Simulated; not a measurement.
Given:

```
CELL_PARAMETERS angstrom
      0.00000     2.92865     2.92865
      2.92865     0.00000     2.92865
      2.92865     2.92865     0.00000
ATOMIC_POSITIONS crystal
  Sr 0.00000 0.00000 0.00000
  F  0.75000 0.75000 0.75000
  F  0.25000 0.25000 0.25000
```

These are PBE, rigid bands (plane waves, PAW, scalar-relativistic) values and carry that method's errors. Condition of this run: functional PBE, cell relaxed with it. Cell: cell and atoms relaxed with PBE.

Q: Predict the electron conductivity mass (n e² τ/σ) at 300 K, by direction if it differs.

A: 0.52 mₑ.

Q: What conductivity effective mass do dilute holes have at 300 K?

A: 2.9 mₑ.

Q: And the band gap?

A: 6.78 eV at this level; semilocal functionals usually fall short of the measured gap.

Rigid bands, one relaxation time for all states, no polarons. Spin-orbit coupling is left out; where it splits the top of the valence band it changes the hole mass and lowers the gap by about a third of the splitting.
